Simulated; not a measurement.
Adsorption energy and surface dipole of F on the (111) surface of silicon (2x2 Si adatom at T4; a constructed slab, bottom: 4 F on 4 bottom sites), one in a cell of 52 Å², started at the site 'top Si #2', worked from the runs' numbers; total energies count from the potentials' own zero.

The numbers are results of RPBE, at the PBE geometry (plane waves to 420 eV, PAW), not measurements.

Model: 38-atom slab, 13.0 Å thick at the start with caps and adatoms under the adsorbate (thin: gaps and levels are the slab's own), 3x3x1 mesh, Fermi-Dirac 0.01 eV, dipole correction, single point; on the structure that PBE left under its start's symmetry; spin-polarised, ending with about 1.0 μB a cell; orders that need a larger cell were not tried, no spin-orbit, no U, no dispersion correction. At the end it is bonded to Si. In PBE it is, or lies within 0.03 eV of, the lowest of the starts that converged; the order may differ at this level.

```
quantity                                                            value
----------------------------------------------------------  -------------
slab with the adsorbate                                     -25136.759 eV
clean slab, same cell and mesh                              -24324.639 eV
reference, ½ F2(g)                                            -807.793 eV
area of the cell                                                 51.82 Å²
change of the step from the bottom to the top vacuum level       0.315 eV
```

Q: What is the adsorption energy against this reference?

A: E(slab + adsorbate) − E(slab) − E(reference) = -4.33 eV, so in this state the adsorbate is more stable than in the reference, at a coverage of 1.93 a nm².

Q: What dipole does adsorption add to the slab along the outward normal (Helmholtz relation, ε₀ = 0.005526 e/(V·Å))?

A: p = −ε₀·A·ΔV = -0.090 e·Å = -0.43 D; its negative end points to the vacuum, which raises the vacuum level.
